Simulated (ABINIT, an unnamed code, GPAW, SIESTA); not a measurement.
**Code comparison for YMg₃ (P6_3/mmc, 8 atoms in the cell)**

Self-consistent single point.

```
CELL_PARAMETERS angstrom
      6.68493     0.00000     0.00000
     -3.34246     5.78932     0.00000
      0.00000     0.00000     5.16703
ATOMIC_POSITIONS crystal
  Y  0.66667 0.33333 0.25000
  Y  0.33333 0.66667 0.75000
  Mg 0.16262 0.32523 0.25000
  Mg 0.83739 0.67477 0.75000
  Mg 0.83739 0.16262 0.75000
  Mg 0.16262 0.83739 0.25000
  Mg 0.67477 0.83739 0.25000
  Mg 0.32523 0.16262 0.75000
```

Shared settings, as the unnamed code writes them: kpoints.mp_grid.grid = 2 2 2; scf.occupations.method = gaussian; scf.occupations.width = 0.0147 Ry. Potentials and cutoffs stand in the table.

```csv
code,model,pressure (GPa),largest force (eV/Å),cutoff
ABINIT,"PBEsol, norm-conserving pseudopotentials (PseudoDojo nc-sr-04 PBEsol standard)",-1.00,0.107,42 Ha
GPAW,"PBEsol, GPAW PAW datasets PBEsol (made by gpaw-setup)",-1.03,0.112,850 eV
unnamed code,"PBEsol, PAW files made with PBE",-1.01,0.111,30.9 Ry
SIESTA,"GGA PBEsol, numerical atomic orbitals TZP, PseudoDojo PBEsol standard norm-conserving potentials (rewritten from UPF to PSML)",-1.19,0.150,grid 350 Ry
```

The spread over the programs that give each value: pressure within 0.19 GPa; largest force within 0.043 eV/Å.

SIESTA uses small atom-centred bases, whose incompleteness enters pressures, forces and empty levels differently from a plane-wave cutoff. The unnamed code's pressure is given at a fixed set of plane waves, as the other plane-wave codes print theirs.

On the base mesh (4 4 5) the same programs gave: the unnamed code pressure -0.91 GPa; ABINIT pressure -0.89 GPa; GPAW pressure -0.92 GPa; SIESTA pressure -0.97 GPa. The 2 2 2 mesh of the table is too coarse for this metal's forces: on 4 4 5 the largest force is only 0.033 eV/Å in the unnamed code, 0.028 in ABINIT and 0.032 in GPAW, so most of the tabled force in these three comes from the mesh, and their agreement there doesn't show convergence.

The starting cell comes from a database of computed structures (which also holds hypothetical and non-ambient phases and stackings), without a prior relaxation at this level.

Left out of this page: CP2K (unsound by tests on forces, stress, charge or solver warnings); Elk (not drawn, or without a comparable value).

Keys are those of the unnamed code.
